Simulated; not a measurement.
zinc blende InN, (001) cell, strained to GaN (InN held in this type, which need not be the stable form; held in plane at the lattice of GaN): strain -9.91 and -9.91 % in plane, +11.13 % along the normal after relaxing.

```xyz
4
Lattice="3.2163 0.0000 0.0000 0.0000 3.2163 0.0000 0.0000 0.0000 5.6107" Properties=species:S:1:pos:R:3 pbc="T T T"
In     0.0000     0.0000     0.0000
N      1.6082     0.0000     1.4027
In     1.6082     1.6082     2.8054
N      0.0000     1.6082     4.2080
```

Levels used, each named beside its values: PBE (plane waves to 420 eV, PAW); PBE with spin-orbit coupling (plane waves to 420 eV, PAW). Geometries and values that name no level are of the first. Values not marked SOC have no spin–orbit coupling; PBE gaps are too small against experiment. Its k-point mesh 10×10×6, Fermi–Dirac width 0.01 eV.

All levels ran on one geometry.

| level | mesh | gap (eV) | valence edge over the mean potential (eV) | conduction edge (eV) |
|---|---|---|---|---|
| PBE | 10×10×6 | closed, bands overlapping by 0.1 | – | – |
| PBE+SOC | 10×10×6 | closed, bands overlapping by 0.1 | – | – |
